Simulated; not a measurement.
**Metal contacts to C-dia**

Periodic stacks without vacuum, cut from bulk faces, the film strained to the host, the lowest start of each (left out: tilted potentials, unlike interfaces, a Fermi level in a band); PBE edges. The strain is uneven in NiSi (-0.7 and +3.0%) and in Mo (1 1 0) on diamond (1 1 1) (-4.1 and -2.1%).

These are PBE (plane waves to 420 eV, PAW) values and carry that method's errors. No spin–orbit coupling.

```tsv
contact	faces of host and metal	film strain, mean of the two in-plane directions (%)	spacing (Å)	hole barrier (eV)	electron barrier (eV)
fluorite-type NiSi2 (1 1 1) on diamond (1 1 1)	C/C, Si/Si	+0.2	1.13	0.50	3.62
MnP-type NiSi (1 0 0) on diamond (1 1 1)	C/C, Si/Si	+1.2	0.80	0.50	3.62
bcc Mo (1 1 1) on diamond (1 1 1)	C/C, Mo/Mo	-2.1	1.73	0.80	3.33
bcc Mo (1 1 0) on diamond (1 1 0)	C/C, Mo/Mo	-2.1	1.79	0.48	3.65
bcc Mo (1 1 0) on diamond (1 1 1)	C/C, Mo/Mo	-3.1	1.58	0.64	3.49
fcc Pd (1 1 1) on diamond (1 1 1)	C/C, Pd/Pd	+4.6	1.91	0.60	3.53
rock-salt TaN (1 1 0) on diamond (1 1 0)	C/C, NTa/NTa	-1.0	1.72	0.62	3.50
fcc Pb (0 0 1) on diamond (0 0 1)	C/C, Pb/Pb	+0.2	2.14	0.31	3.81
hcp Co, ferromagnetic (0 0 1) on diamond (1 1 1)	C/C, Co/Co	+1.3	1.16	0.59	3.53
```
